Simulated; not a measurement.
# Ti on monolayer 1H MoS2, one in a 3x3 cell, started at the site 'over Mo at depth 1.6 Å'

Host crystal: monolayer 1H MoS2, with a band gap (PBE, scalar-relativistic without spin-orbit coupling).

Calculation: PBE (plane waves to 420 eV, PAW).

Set-up: 28 atoms; mesh 2x2x1; 0.01 eV smearing; dipole correction on; 1 atoms held, the rest relaxed; no symmetry held; spin-polarised, ending with about 4.0 μB a cell; orders that need a larger cell were not tried, no spin-orbit, no U, no dispersion correction. At the end it is bonded to Mo + 3 S. In PBE this state lies 0.09 eV over the lowest of the starts that converged ('hollow S-S-S').

The adsorption energy against an atom of hcp Ti is 2.75 eV and the change of the step from the bottom to the top vacuum level, against the clean slab comes out as -1.41 eV. The energy released by relaxation is 0.72 eV, the height of the binding atom over the mean of the host atoms within 0.3 Å of the top one is 1.386 Å and the magnetic moment of the cell is 4.00 μB. The nearest host atoms of the binding atom is S at 2.32 Å, S at 2.32 Å, S at 2.32 Å and the largest move of a host atom is 0.09 Å. The cost comes out as very roughly 13 core-minutes.

A negative adsorption energy means that the adsorbate is more stable on the surface than in its reference.
